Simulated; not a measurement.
Surface energy of the (121) surface of alpha gallium in its 1x1 cell, outermost plane spacing 0.31 Å in the ideal cut, worked from total energies, which count from the potentials' own zero.

Calculation: RPBE, at the PBE geometry (plane waves to 420 eV, PAW).

Slab: 36 atoms, 10.7 Å thick at the start; k 6x4x1, smearing 0.1 eV, dipole-corrected; single point; on the structure that PBE left under its start's symmetry; no spin, no spin-orbit, no U.

```json
[
 {"quantity": "slab, Ga36", "value": "-136385.7214 eV"},
 {"quantity": "bulk cell, Ga4, on the slab's in-plane mesh", "value": "-15154.3887 eV"},
 {"quantity": "area of one face", "value": "65.396 Å²"}
]
```

Task: What surface energy follows, as the mean over the slab's two faces?

Result: the slab holds N = 9 bulk cells, so E(slab) − N·E(bulk) = 3.777 eV. Divided by 2A = 130.79 Å² this is 28.9 meV/Å², and with 1 eV/Å² = 16.02 J/m², γ = 0.46 J/m².
